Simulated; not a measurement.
Band-edge transport in semiconductors and insulators: compounds that share space group Pm-3m and stoichiometry, the program with PBEsol, rigid bands; geometry: cell and atoms relaxed with PBEsol.

| Compound | volume per atom (Å³) | band gap | electron conductivity mass | hole conductivity mass | Seebeck coefficient, n-type 1e19 cm⁻³ |
|---|---|---|---|---|---|
| Ca3PN | 20.3 | 0.70 eV | 0.37 mₑ | 0.38 mₑ | -238 μV/K |
| CaTiO3 | 11.3 | ___ | 0.61 mₑ | 1.82 mₑ | -385 μV/K |
| KMgF3 | 12.7 | 7.12 eV | 0.52 mₑ | 3.8 mₑ | -217 μV/K |
| SrZrO3 | 14.1 | 3.31 eV | ___ | 1.95 mₑ | -341 μV/K |
| KMgH3 | 12.6 | 2.36 eV | ___ | 0.68 mₑ | -174 μV/K |
| SrTiO3 | 11.8 | 1.85 eV | 0.62 mₑ | 1.81 mₑ | -393 μV/K |
| SrHfO3 | 13.8 | 3.72 eV | 0.50 mₑ | 2.1 mₑ | -329 μV/K |
| KZnF3 | 13.3 | 3.71 eV | 0.45 mₑ | ___ | -199 μV/K |

Q: Some entries are withheld; supply them.

A: 
- CaTiO3, band gap: 1.89 eV
- SrZrO3, electron conductivity mass: 0.53 mₑ
- KMgH3, electron conductivity mass: 0.36 mₑ
- KZnF3, hole conductivity mass: 1.27 mₑ

Masses are for dilute carriers at 300 K, harmonic means over directions unless an axis is named. Seebeck coefficients are for the stated density at 300 K, with one relaxation time for all states and whether or not that doping can be reached. Spin-orbit coupling is left out.

CaTiO3 (Pm-3m), SrZrO3 (Pm-3m): a high-temperature phase held by its symmetry. Formula and space group known from diffraction (Crystallography Open Database), not checked to be the room-temperature form: Ca3PN (Pm-3m), KMgF3 (Pm-3m), KMgH3 (Pm-3m), KZnF3 (Pm-3m), SrHfO3 (Pm-3m). The missing spin-orbit coupling matters most for SrHfO3 (Pm-3m).
